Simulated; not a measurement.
Short convergence ladders for the (100) slab of Ti (cut from a parent of space group no. 191; 6 atoms in the cell)

```yaml
crystal:
  lattice:
    - [4.54453, 0.00000, 0.00000]
    - [0.00000, 2.81211, 0.00000]
    - [0.00000, 0.00000, 20.55951]
  atoms:
    - { symbol: Ti, position: [0.75000, 0.00000, 0.40429] }
    - { symbol: Ti, position: [0.25000, 0.50000, 0.46809] }
    - { symbol: Ti, position: [0.25000, 0.50000, 0.34048] }
    - { symbol: Ti, position: [0.25000, 0.00000, 0.59571] }
    - { symbol: Ti, position: [0.75000, 0.50000, 0.65953] }
    - { symbol: Ti, position: [0.75000, 0.50000, 0.53190] }
```

Base method: PBE (plane waves, PAW).

Base settings: basis.ecutwfc = 420 eV; kpoints.mp_grid.grid = 6 9 1; hamiltonian.xc = pbe; hamiltonian.pseudopotentials = {kind: paw} (the program's default PAW files); scf.occupations.method = fermi_dirac; scf.occupations.width = 0.1 eV.

The count of work is k-points × plane waves × bands × iterations; it is no time. Core times come from one kind of shared machine, to one figure; runs under 30 s give none.

**The plane-wave cutoff**

The mesh stays at the base's, so the ladder's end is converged at best in this setting alone.

Only quantities that move along the ladder and can be compared are tabulated.

| basis.ecutwfc | free energy less the last step's (meV/atom) | largest difference of a force vector from the last step's (eV/Å) | count of work / last |
|---|---|---|---|
| 210 eV | 3868.45 | 0.415 | 0.14 |
| 250 eV | 987.79 | 0.077 | 0.18 |
| 295 eV | 163.40 | 0.010 | 0.23 |
| 355 eV | 6.92 | 0.002 | 0.27 |
| 420 eV | 1.54 | 0.001 | 0.35 |
| 505 eV | 0.62 | 0.001 | 0.47 |
| 630 eV | 0.22 | 0.000 | 0.65 |
| 840 eV | 0.00 | 0.000 | 1.0 |

Coarsest basis.ecutwfc that holds the free energy within 5 meV/atom of the last step, with all finer ones: 420 eV, at 0.35 of the last step's count of work; the step before is off by 6.9 meV/atom.

Coarsest basis.ecutwfc that holds the forces within 0.02 eV/Å of the last step, with all finer ones: 295 eV, at 0.23 of the last step's count of work; the step before is off by 0.077 eV/Å.

**The depth of the relaxed slab**

On the (100) slab of Ti (cut from a parent of space group no. 191; 3 atoms in the cell), and deeper slabs.

In this ladder: relax = atoms; relax.f_tol = 0.02 eV/Å.

Surface energy = (E_slab − N e_bulk)/2A, with e_bulk from the bulk crystal on its finest mesh (360 k-points); errors per atom of slab and bulk, whose meshes differ, grow with N.

The mesh stays at the base's, so the ladder's end is converged at best in this setting alone.

Only quantities that move along the ladder and can be compared are tabulated.

| atoms | surface energy (J/m²) | relaxation steps | core time / last (rough) |
|---|---|---|---|
| 3 | 2.134 | 4 | – |
| 9 | 2.179 | 5 | 0.4 |
| 12 | 2.175 | 4 | 0.6 |
| 15 | 2.173 | 4 | 1 |

Smallest size that holds the surface energy within 0.02 J/m² of the last step, with all finer ones: 9, at about 0.4 of the last step's time; the step before is off by 0.038 J/m².

On the base run: the starting cell comes from a database of computed structures (which also holds hypothetical and non-ambient phases and stackings), without a prior relaxation at this level. The slab is cut from that crystal, and its faces are unrelaxed. Its lattice was rescaled by up to half a per cent. Spin polarisation is off.

Keys are those of the program.
